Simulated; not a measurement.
We consider cubic perovskite CsPbF3, described by r²SCAN0 (plane waves, PAW).

Settings: plane-wave cutoff 520 eV, 6×6×6 k mesh, Fermi–Dirac smearing 0.01 eV, scalar-relativistic PAW data made under PBE.

Cell (relaxed with PBEsol):

```cif
data_CsF3Pb
_chemical_formula_sum 'Cs1 Pb1 F3'
_space_group_name_H-M_alt 'Pm-3m'
_space_group_IT_number 221
_space_group_name_Hall '-P 4 2 3'
_cell_length_a 4.81436
_cell_length_b 4.81436
_cell_length_c 4.81436
_cell_angle_alpha 90.000
_cell_angle_beta 90.000
_cell_angle_gamma 90.000
loop_
_atom_site_label
_atom_site_type_symbol
_atom_site_symmetry_multiplicity
_atom_site_Wyckoff_symbol
_atom_site_fract_x
_atom_site_fract_y
_atom_site_fract_z
_atom_site_occupancy
Cs1 Cs 1 b 0.50000 0.50000 0.50000 1
Pb1 Pb 1 a 0.00000 0.00000 0.00000 1
F1 F 3 d 0.00000 0.00000 0.50000 1
```

**Question.** Give the computed band gap and Γ–Γ gap.

**Answer.** 
- band gap = 4.74 eV (on the SCF k mesh)
- Γ–Γ gap = 11.27 eV

Spin–orbit coupling is not included; with these elements it can move the gap by several tenths of an eV or more.

Computed values are for the static lattice.
